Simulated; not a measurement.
C (lonsdaleite, hexagonal diamond, P6_3/mmc), r2SCAN, rigid bands run with an electronic-structure code: Condition of this run: uniaxial stress along c of 44 GPa (compression positive) (the target of the relaxation). band gap 3.55 eV, N_c = 1.18e19 cm⁻³ and N_v = 1.76e19 cm⁻³ at 300 K, conductivity masses along z (a = (2.50, 0.00, 0.00) Å; b = (-1.25, 2.17, 0.00) Å; c = (0.00, 0.00, 4.04) Å) of 0.254 mₑ (electrons) and 0.573 mₑ (holes). Take k_BT = 0.02585 eV.

What built-in voltage has an abrupt junction with N_A = 1e16 and N_D = 1e17 cm⁻³, all dopants ionised?

V_bi = E_g/e − (k_BT/e) ln(N_c N_v/(N_A N_D)) = 3.55 − 0.02585 × 12.24 = 3.23 V. It follows the computed gap one for one.

A film of it is 8 nm thick, with its normal along the direction named. Estimate the confinement energies in an infinite well.

ħ²π²/(2m t²) = 0.376 eV·nm²/(m/mₑ × t²) gives 23.1 meV for electrons and 10.3 meV for holes, so the gap would widen to about 3.58 eV. Finite barriers and nonparabolic bands lower this, and with several valleys or bands the heaviest mass along the normal sets the lowest level, not this average.

What thermal injection velocity √(2k_BT/πm) limits a ballistic channel along the direction named?

1.07e7 cm/s for electrons and 7.11e6 cm/s for holes, a ratio of √(m_h/m_e) = 1.50, for dilute carriers.

Rigid, parabolic bands with the computed gap; masses take one relaxation time for all states. Spin-orbit coupling is left out. Geometry: cell and atoms relaxed with PBEsol.
